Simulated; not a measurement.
Subject: the formation energy of Rb4Si23 (Pm-3n) from the elements. Reaction: 4 Rb (bcc) + 23 Si (diamond) → Rb4Si23 (Pm-3n). A negative value means that the right-hand side lies lower. The value is per atom of the solid.

Rb4Si23 (Pm-3n), 54 atoms in the cell; this is a structure built by hand that this text hasn't matched to a measured one, k-point mesh 4×4×4 on the run's own vectors.
```xyz
54
Lattice="10.4151 0.0000 0.0000 0.0000 10.4151 0.0000 0.0000 0.0000 10.4151" Properties=species:S:1:pos:R:3 pbc="T T T"
Rb     0.0000     0.0000     0.0000
Rb     5.2076     5.2076     5.2076
Rb     2.6038     5.2076     0.0000
Rb     0.0000     7.8113     5.2076
Rb     7.8113     5.2076     0.0000
Rb     0.0000     2.6038     5.2076
Rb     5.2076     0.0000     7.8113
Rb     5.2076     0.0000     2.6038
Si     2.6038     0.0000     5.2076
Si     5.2076     7.8113     0.0000
Si     7.8113     0.0000     5.2076
Si     5.2076     2.6038     0.0000
Si     0.0000     5.2076     7.8113
Si     0.0000     5.2076     2.6038
Si     1.9277     1.9277     1.9277
Si     3.2799     7.1352     7.1352
Si     8.4875     8.4875     1.9277
Si     7.1352     3.2799     7.1352
Si     1.9277     8.4875     8.4875
Si     3.2799     3.2799     3.2799
Si     8.4875     1.9277     8.4875
Si     7.1352     7.1352     3.2799
Si     8.4875     8.4875     8.4875
Si     7.1352     3.2799     3.2799
Si     1.9277     1.9277     8.4875
Si     3.2799     7.1352     3.2799
Si     8.4875     1.9277     1.9277
Si     7.1352     7.1352     7.1352
Si     1.9277     8.4875     1.9277
Si     3.2799     3.2799     7.1352
Si     0.0000     3.1873     1.2445
Si     2.0203     5.2076     6.4520
Si     0.0000     7.2278     1.2445
Si     8.3948     5.2076     6.4520
Si     0.0000     7.2278     9.1706
Si     2.0203     5.2076     3.9631
Si     0.0000     3.1873     9.1706
Si     8.3948     5.2076     3.9631
Si     1.2445     0.0000     3.1873
Si     6.4520     2.0203     5.2076
Si     1.2445     0.0000     7.2278
Si     6.4520     8.3948     5.2076
Si     9.1706     0.0000     7.2278
Si     3.9631     2.0203     5.2076
Si     9.1706     0.0000     3.1873
Si     3.9631     8.3948     5.2076
Si     5.2076     6.4520     8.3948
Si     3.1873     1.2445     0.0000
Si     5.2076     6.4520     2.0203
Si     7.2278     1.2445     0.0000
Si     5.2076     3.9631     2.0203
Si     3.1873     9.1706     0.0000
Si     5.2076     3.9631     8.3948
Si     7.2278     9.1706     0.0000
```

Rb (bcc, Im-3m), 1 atom in the cell, k-point mesh 16×16×16 on the run's own vectors. Conventional cell: a = b = c = 5.668 Å, α = β = γ = 90.00°.

Si (diamond, Fd-3m), 2 atoms in the cell, k-point mesh 10×10×10 on the run's own vectors. Conventional cell: a = b = c = 5.470 Å, α = β = γ = 90.00°.

All numbers come from an electronic-structure code, plane waves with PAW, the program's default PAW set, cutoff 420 eV, 500 eV for r2SCAN. The structures are at rest with PBE; other levels are single points on them, but for the rows marked own geometry. Neutral cells; Fermi-Dirac smearing of at most 0.10 eV in the solids, energies taken to zero width. The lattices are those relaxed with PBE, so at other levels the solids can be strained, which adds to the spread. Larger cells are relaxed from a start prepared with the learned potential CHGNet, on a coarser mesh till forces fall under 0.03 eV/Å, which some starts already meet. A dispersion term (D3(BJ), or D4 for r2SCAN) was computed beside these levels and is taken off wherever the name lacks it. Static lattices, no vibrational contributions. The structures are the rest points that the relaxations reached, not proven lowest.

Levels: PBE, LDA, RPBE, r2SCAN, r2SCAN+D4, r2SCAN (own geometry).

### Question
At which levels does the right-hand side lie lower?

### Answer
too close to call: PBE (0.01), r2SCAN (0.00), r2SCAN+D4 (0.00), r2SCAN (own geometry) (0.00); downhill: LDA (-0.06); uphill: RPBE (0.05) (values in eV/atom; within 0.02 eV/atom of zero counts as too close to call). The levels span 0.11 eV/atom, from LDA (-0.06) to RPBE (0.05). They disagree on the sign.
